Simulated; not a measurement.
Starting structure for S on the 1x1 (110) surface of bcc Ta, one in a 2x2 cell, started at the site 'bridge Ta-Ta (span 3.3 Å)'.

```yaml
crystal:
  lattice:
    - [5.74873, 0.00000, 0.00000]
    - [-1.91624, 5.41995, 0.00000]
    - [0.00000, 0.00000, 26.50000]
  atoms:
    - { symbol: Ta, position: [0.25000, 0.25000, 0.37115] }
    - { symbol: Ta, position: [0.25000, 0.75000, 0.37115] }
    - { symbol: Ta, position: [0.75000, 0.25000, 0.37115] }
    - { symbol: Ta, position: [0.75000, 0.75000, 0.37115] }
    - { symbol: Ta, position: [0.00000, 0.00000, 0.45545] }
    - { symbol: Ta, position: [0.00000, 0.50000, 0.45545] }
    - { symbol: Ta, position: [0.50000, 0.00000, 0.45545] }
    - { symbol: Ta, position: [0.50000, 0.50000, 0.45545] }
    - { symbol: Ta, position: [0.25000, 0.25000, 0.54455] }
    - { symbol: Ta, position: [0.25000, 0.75000, 0.54455] }
    - { symbol: Ta, position: [0.75000, 0.25000, 0.54455] }
    - { symbol: Ta, position: [0.75000, 0.75000, 0.54455] }
    - { symbol: Ta, position: [0.00000, 0.00000, 0.62885] }
    - { symbol: Ta, position: [0.00000, 0.50000, 0.62885] }
    - { symbol: Ta, position: [0.50000, 0.00000, 0.62885] }
    - { symbol: Ta, position: [0.50000, 0.50000, 0.62885] }
    - { symbol: S, position: [0.25000, 0.25000, 0.71488] }
```

All values below come from PBE (plane waves to 420 eV, PAW).

Model: 17-atom slab, 6.8 Å thick at the start under the adsorbate (thin: gaps and levels are the slab's own), 5x5x1 mesh, Fermi-Dirac 0.1 eV, dipole correction, 8 atoms held, the rest relaxed; symmetry of the start imposed; no spin, no spin-orbit, no U, no dispersion correction. Held atoms (counted from 1): 1, 2, 3, 4, 5, 6, 7, 8.

**Question.** Which atoms move most when this structure relaxes, how far, and what energy is gained?

**Answer.** the energy falls by 1.39 eV. At the end it is bonded to 4 Ta. In PBE it is, or lies within 0.03 eV of, the lowest of the starts that converged. Moves over a fifth of the largest (Å, atoms counted from 1):

```json
[
 {"atom": "S17", "Δx": "0.00", "Δy": "0.00", "Δz": "-0.57"},
 {"atom": "Ta13", "Δx": "-0.07", "Δy": "-0.10", "Δz": "0.05"},
 {"atom": "Ta16", "Δx": "0.07", "Δy": "0.10", "Δz": "0.05"}
]
```

Path of the relaxation:

| step | E − E_final (eV) | largest force component (eV/Å) |
|---|---|---|
| 1 | 1.385 | 3.709 |
| 2 | 0.514 | 2.590 |
| 3 | 0.115 | 0.800 |
| 4 | 0.014 | 0.268 |
| 5 | 0.001 | 0.099 |
| 6 | 0.000 | 0.007 |
| 7 | 0.000 | 0.007 |
